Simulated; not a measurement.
## A computed series for MnCuO2: magnetic orders

Base system: MnCuO₂ (space group C2/m, No. 12; a = 5.621 Å, b = 2.938 Å, c = 5.825 Å, α = γ = 90.00°, β = 103.97°; ferromagnetic; a cell from a computed database, its experimental status unchecked).

Each order is relaxed in cell and atoms; arrows give the starting signs on the magnetic atoms.

Computed with Kohn–Sham DFT with the PBEsol+U (U_eff on d states: Mn 3.90 eV) functional, run with PAW and 420 eV plane waves, no SOC.

Notes on the quantities. gap character: in this cell's own zone, which can be folded; space group: of the atoms, moments ignored; q: in the reciprocal basis of the base's primitive cell, not of the conventional cell given above.

```json
[
 {"variant": "base", "band gap": "zero", "gap character": "absent", "volume per atom": "11.67 Å³", "space group": "C2/m (No. 12)"},
 {"variant": "↑↓ start, q = (0, 1/2, 0), 8 atoms", "band gap": "0.54 eV", "gap character": "…", "volume per atom": "11.60 Å³", "space group": "P-1 (No. 2)"},
 {"variant": "non-magnetic", "band gap": "…", "gap character": "indirect, D₂–A (5 % along) → Γ", "volume per atom": "10.11 Å³", "space group": "C2/m (No. 12)"},
 {"variant": "↑↓ start, q = (0, 1/2, 1/2), 8 atoms", "band gap": "…", "gap character": "…", "volume per atom": "11.60 Å³", "space group": "P-1 (No. 2)"}
]
```

**Question.** Some entries are withheld; estimate them.

**Answer.** 
- ↑↓ start, q = (0, 1/2, 0), 8 atoms, gap character: indirect
- non-magnetic, band gap: 0.16 eV
- ↑↓ start, q = (0, 1/2, 1/2), 8 atoms, band gap: 0.61 eV
- ↑↓ start, q = (0, 1/2, 1/2), 8 atoms, gap character: indirect

Other magnetic orders, which the real material may have, were not ruled out. No phonon test of stability was made. Spin-polarised in the final run: ↑↓ start, q = (0, 1/2, 0), 8 atoms, base and ↑↓ start, q = (0, 1/2, 1/2), 8 atoms; the other runs are not. The U values are a database's picks, fitted on other projectors than the ortho-atomic ones used here. Gaps under 0.05 eV, about the width of the smearing, are given as zero. A zero or small gap of MnCuO2 can be the functional's error rather than a property of the material. k-point labels follow each cell's own Brillouin zone.
